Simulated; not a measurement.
Model: alpha-Al2O3(0001), fully hydroxylated, (sqrt3 x sqrt3)R30 cell, 3 oxygen layers, lowest OH layer fixed; cell 8.3 x 8.3 Å at 120°; about 4 Å thick over the host's atoms, 18 atoms held. Level of theory: PBE-D3(BJ) (plane waves to 420 eV, PAW). Sampling: 1x1x1 k points. The slab states were run without spin polarisation. No Hubbard U. Results hold for this slab, coverage and mesh. No zero-point or entropy terms are included. Each state was relaxed from one prepared geometry.

End state of this step: H2O attacks the fragment of NbCl5 (once exchanged) and HCl forms. Atoms near the product:

```
atom     x (Å)  y (Å)  z (Å)
------  ------  -----  -----
O(5)    -1.587  8.335  6.150
O(6)    -1.623  5.417  6.118
O(8)     0.690  6.940  6.203
H(50)   -3.113  6.990  6.252
H(53)   -1.479  8.504  7.107
H(54)   -1.686  5.116  7.049
H(56)    0.407  6.993  7.135
Nb(a0)  -3.552  3.091  7.818
Cl(a1)  -0.909  6.844  9.403
Cl(a3)  -5.048  1.562  8.869
Cl(a4)  -4.991  4.648  8.918
Cl(a5)  -1.954  1.551  8.848
O(b0)   -2.175  4.334  8.571
H(b1)   -1.703  5.808  9.123
H(b2)   -1.463  3.799  8.975
```

Question: What energy does it take to move HCl into the gas, one a cell, with the surface relaxed behind it, and what are its closest contacts before it leaves?

Answer: 0.30 eV. Its closest contacts to the rest of the cell: H(b1)...O(b0) 1.64 Å, H(b1)...H(b2) 2.03 Å, H(b1)...H(54) 2.19 Å.

Here NbCl5 is the monomer.
